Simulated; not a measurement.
Band offsets of CdSe less CdS at a (001) junction, both in the zinc blende type (CdS and CdSe held in this type, which need not be the stable form) on the lattice of CdSe strained by -3 %, plain interfaces, from a 6/6 superlattice relaxed at PBE. Every level ran on that geometry; hybrids on coarser meshes.

Methods: PBE (plane waves to 420 eV, PAW); r2SCAN (plane waves to 500 eV, PAW); HSE06 (plane waves to 420 eV, PAW); HSE06 with spin-orbit coupling (plane waves to 420 eV, PAW). Geometries and values that name no level are of the first. Values not marked SOC have no spin–orbit coupling; PBE gaps are too small against experiment. Its k-point mesh 6×6×1, Fermi–Dirac width 0.01 eV. HSE06 ran on meshes of its own (5×5×4, 5×5×3, 4×4×1, 4×4×3); its edges and gaps are taken over the mesh and over extra points off it, mostly where PBE has its edges.

| level | valence offset (eV) | conduction offset (eV) | alignment |
|---|---|---|---|
| PBE | +0.36 | -0.15 | type I |
| r2SCAN | +0.37 | -0.11 | type I |
| HSE06 edges, PBE line-up | (withheld) | (withheld) | (withheld) |
| HSE06 | (withheld) | (withheld) | – |
| HSE06+SOC | (withheld) | (withheld) | (withheld) |

Task: Some entries are withheld; supply them.

Result: 
- HSE06 edges, PBE line-up, valence offset (eV): +0.43
- HSE06 edges, PBE line-up, conduction offset (eV): -0.16
- HSE06 edges, PBE line-up, alignment: type I
- HSE06, valence offset (eV): +0.46
- HSE06, conduction offset (eV): -0.13
- HSE06+SOC, valence offset (eV): +0.58
- HSE06+SOC, conduction offset (eV): -0.13
- HSE06+SOC, alignment: type I

Against the last row, PBE's valence offset differs by -0.22 eV and its conduction offset by -0.02 eV (PBE less that row).
